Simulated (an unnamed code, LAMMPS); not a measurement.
Amorphous Si, 512 atoms, melt quenched at 10 K/ps, density 0.99 of the crystal's. Cell 21.95 × 21.95 × 21.95 Å, Si512, 512 atoms. Prepared with Stillinger-Weber potential (Si.sw) in LAMMPS: melt at 3000 K, cooled from 1800 to 500 K at 10 K/ps at fixed volume, minimised. 

Basis: localised support functions (accuracy medium) on a full density matrix. k-points: zone centre alone; occupations: Fermi-Dirac, 0.030 eV; spin polarisation not allowed. No spin-orbit coupling.

Geometry partly relaxed: the largest remaining force component is 0.325 eV/Å.

Task: Predict the energy, gap and bonding from PBE, support functions at accuracy medium on the grid of 420 eV (unnamed code).

Result: 
- energy over the perfect crystal(s), per atom = 0.247 eV/atom
- electronic character of the cell = no gap resolved at this smearing
- coordination (neighbours within 2.833 Å) = 2.5 % 3-fold, 85.7 % 4-fold, 10.9 % 5-fold, 0.6 % 6-fold, 0.2 % 7-fold
- Si-Si bonds, mean ± spread = 2.420 ± 0.077 Å
- bond angles, mean ± spread = 107.8° ± 15.5°
- pressure = -2.05 GPa
